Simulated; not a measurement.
Structure of amorphous Si$_{24}$O$_{48}$W (periodic cell):

```xyz
73
Lattice="9.4279 -0.6540 0.2299 -0.6537 11.2787 0.1708 0.2303 0.1687 10.4348" Properties=species:S:1:pos:R:3 pbc="T T T"
Si     7.3205     8.6708     3.2111
Si     6.0400     1.2467     0.8276
Si     4.4916     8.4319     6.9402
Si     4.5156     3.6849     8.0616
Si     7.7032     4.1751     5.6741
Si     0.8344    10.6629     9.0009
Si    -0.1011     5.1452     0.1475
Si     2.0722     9.3772     1.0402
Si     5.9967     4.2817    10.4899
Si     2.6038     2.1061     8.0556
Si     8.3885     0.2422     2.0940
Si     2.3864    10.8422     3.9034
Si     5.3942    10.3476     4.8714
Si    -0.2239     7.5127     4.6794
Si     3.9732     5.0392     3.2547
Si     4.9040     5.6127     6.1277
Si     9.1294     2.1451     7.2489
Si     1.5714     9.0916     6.3557
Si     4.8802     8.9894     9.9991
Si     3.4325     2.1320     2.3649
Si     5.9407     6.6415     1.3866
Si     1.4180     6.6201     2.2646
Si     8.2201     1.4334     4.6078
Si     2.7012     3.8699     0.2357
O      2.7102     1.1468     3.4460
O      1.0939    10.0588    10.5060
O      7.9890     1.5520     8.2366
O      7.1066     7.5735     2.0214
O      4.1040     3.4149     3.1465
O      5.9181     9.1504     3.8850
O      2.5783     5.4993     2.5387
O      6.7895     0.5862     2.1886
O      2.2812     2.7830     1.3508
O      6.2324     9.8450     9.7708
O      8.2376     8.0291     4.3696
O      0.3841     7.9986     6.1019
O      1.3873     9.6285     7.8643
O      8.8987     0.4915     0.5642
O      5.8879     3.7914     8.9000
O      7.5718     2.9416     4.6131
O      6.4006     2.9257     0.9205
O      3.2711     3.2061     9.2139
O      3.0064     8.3132     6.2807
O      1.7655     5.0407    10.2363
O      8.0805     9.9638     2.6039
O      7.0762     0.3092     4.8621
O      3.9578    10.7887     4.2883
O      3.9756     2.4116     7.1489
O      3.9562     5.4382     4.8328
O      2.5627     0.6590     8.6782
O      6.1763     4.5789     6.1265
O      4.0407     5.0920     7.4360
O      4.4442     1.3158     1.3877
O      0.0868     5.9018     1.6182
O      1.5358    10.2597     5.1841
O      3.4770     9.7014     0.2759
O      2.0376    10.0353     2.5299
O      5.3521     7.1384     6.4019
O      9.2732     1.3303     5.8491
O      5.2306     9.7737     6.3986
O      8.6427     3.6839     6.9228
O      4.3861     8.4197     8.5531
O      5.2370     5.8507     2.6287
O      9.0754     1.1837     3.2410
O      1.0405     7.2865     3.6867
O      4.1864     4.4916     0.4329
O      6.5517     5.5175     0.3379
O      8.3618     5.4837     5.0124
O      8.7801    10.4805     8.9235
O      4.9039     7.5530     0.5543
O      1.2248     2.8073     7.6375
O      1.9392     7.7581     1.2347
W      7.8540     0.2219     9.6046
```

All values below come from PBE, scalar-relativistic without spin-orbit coupling (plane waves to 420 eV, PAW). The usual formal charges leave 6 electrons over, so the level spacing at the Fermi energy parts defect or band states and needn't be the band gap. In the spin-polarised cell the level spacing at the Fermi energy can part levels of unlike spin.

A CHGNet melt-quench gave the starting glass, which DFT then relaxed. O atoms were pushed apart under 1.9 Å during the dynamics, to hinder bonds among them. The hot cell started wider than the set density and was brought back towards it in steps. It is the lowest in DFT energy of 2 quenches. It is a model cell: composition and starting density were chosen by hand, and all elements were melted together. No dispersion term was used. Its density was set to 2.445 g/cm³ and ended at that value. The simulated quench (nominally 400 K/ps over its main leg) is rapid and tends to freeze in more defects than a deposited or slowly cooled glass has. One small periodic cell is one sample of the glass; other quenches scatter about these values. The volume was held where the preparation left it and the shape relaxed, at a PBE pressure of 1.5 GPa. Stress components on the final sampling reach 1.7 GPa. Cycles of charging lowered its energy after that relaxation.

Bonds are counted up to Si-Si 2.60 Å, Si-O 1.92 Å, Si-W 2.74 Å, O-O 1.58 Å, O-W 2.51 Å, W-W 3.04 Å. Two cations that share two anions don't count as bonded, nor two that share one unless they lie closer than Si-Si 2.38 Å, Si-W 2.66 Å, W-W 2.95 Å.

**Question.** Give the coordination numbers, mean bond lengths and angles.

**Answer.** 
| Quantity | Result |
|---|---|
| Mean coordination of Si by anions | 3.88 (1 with 2, 1 with 3, 22 with 4); 1 close contacts or bonds to cations besides |
| Mean coordination of O | 2.02 (47 with 2, 1 with 3) |
| Mean coordination of W by anions | 4.00 (1 with 4); 1 close contacts or bonds to cations besides |
| Mean Si-O bond | 1.636 Å (spread 0.029 Å, 93 counted) |
| Mean O-W bond | 1.959 Å (spread 0.062 Å, 4 counted) |
| Bond angle at Si | mean 109.2°, spread 6.0° |
| Bond angle at O | mean 136.7°, spread 15.4° |
| Bond angle at W, its bond to Si included | mean 106.2°, spread 24.6° |

**Question.** Which atoms depart from the most common coordination of their element?

**Answer.** Counting anions only: Si2 has 3 (O32, O41, O53) and a bond to W besides; Si7 has 2 (O54 1.66 Å, O44 1.69 Å); O42 has 3 (Si24 1.71 Å, Si10 1.73 Å, Si4 1.76 Å).

**Question.** List the pairs of like atoms that count as bonded by the rules above.

**Answer.** There are none by these rules.
